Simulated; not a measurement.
Formation energy of three charge states (the neutral one isn't bound: it lies above q = +1 with an electron at the conduction-band edge) of Si on the Al site (broken-bond start) in corundum (start: the Al site; started 0.95 Å off site, one bond broken; 120-site cell, 2×2×2 Γ-centred sampling) against the Fermi level, O-rich (Δμ(Al) = -7.45 eV, Δμ(Si) = -8.35 eV, bounded by alpha cristobalite; only phases computed here count, gases as isolated molecules at 0 K). All values below come from PBE, PAW (plane waves to 420 eV).

Cell and caveats: 120-site cell; 2×2×2 Γ-centred k-points; host gap 5.85 eV; charged states image-corrected; energies good to tenths of an eV; flagged in the runs: a host whose relaxation on this sampling wasn't shown to rest, a strain field that reaches the edge of the cell.

```csv
E_F − E_VBM (eV),q = +1,q = 0,q = −1
0.00,-0.05,5.95,11.17
0.73,0.69,5.95,10.44
1.46,1.42,5.95,9.70
2.19,2.15,5.95,8.97
2.92,2.88,5.95,8.24
3.66,3.61,5.95,7.51
4.39,4.34,5.95,6.78
5.12,5.07,5.95,6.05
5.85,5.80,5.95,5.32
```

Crossings of the lowest lines: (+1/−1) at 5.61 eV.
